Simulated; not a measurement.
Response to strain in AgCl

Consider AgCl in the rock salt structure (space group Fm-3m, No. 225).

```yaml
crystal:
  lattice:
    - [0.00000, 2.72374, 2.72374]
    - [2.72374, 0.00000, 2.72374]
    - [2.72374, 2.72374, 0.00000]
  atoms:
    - { symbol: Ag, position: [0.00000, 0.00000, 0.00000] }
    - { symbol: Cl, position: [0.50000, 0.50000, 0.50000] }
```

Cartesian axes are those of the cell as printed.

Strains are applied to the cell and any free atomic positions relax; under biaxial strain the out-of-plane vector relaxes too.

Calculations: PBEsol (PAW, scalar-relativistic without spin-orbit coupling).

Candidates:
(a) biaxial strain +1.00 %, plane normal [001], relaxed out of plane
(b) biaxial strain +0.50 %, plane normal [001], relaxed out of plane
(c) biaxial strain −0.50 %, plane normal [001], relaxed out of plane
(d) biaxial strain +2.00 %, plane normal [001], relaxed out of plane
(e) biaxial strain +2.50 %, plane normal [001], relaxed out of plane

Question: Order them by out-of-plane strain, lowest first.

Answer: (e) biaxial strain +2.50 %, plane normal [001], relaxed out of plane (-2.74 %), (d) biaxial strain +2.00 %, plane normal [001], relaxed out of plane (-2.23 %), (a) biaxial strain +1.00 %, plane normal [001], relaxed out of plane (-1.16 %), (b) biaxial strain +0.50 %, plane normal [001], relaxed out of plane (-0.59 %), (c) biaxial strain −0.50 %, plane normal [001], relaxed out of plane (+0.61 %)

Whether these cells are dynamically stable was not tested.
